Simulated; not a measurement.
Take Ge in the diamond structure (space group Fd-3m, No. 227; a = 5.676 Å) as the base. Axes: x, y, z lie along the cube axes.

Calculations: PBEsol, without spin-orbit coupling.

For the base:

```
Quantity                        Result
-----------------------------  -------
Shortest interatomic distance  2.458 Å
```

Perturbation: a free-standing slab of 5 layers (10 atoms, 2 a layer) is cut normal to [110], with 15 Å of vacuum and the in-plane cell held at bulk.

Q: How does this affect the shortest interatomic distance?

A: The shortest interatomic distance falls by 0.029 Å (2.458 Å → 2.429 Å).

Q: Predict the new excess energy per area of both faces.

A: The excess energy per area of both faces (slab less bulk energy over the cell's area: twice a surface energy) is 2.7 J/m² (uncertain by up to 0.07 J/m²).

Slab and bulk use different k-meshes, which limits the precision of the excess energy. The slab's atoms were relaxed within the symmetry of the cut slab, which keeps the two atoms of each surface layer level. Buckling and reconstruction of the surface, which can lower the energy and change the bond lengths, were thus left out.
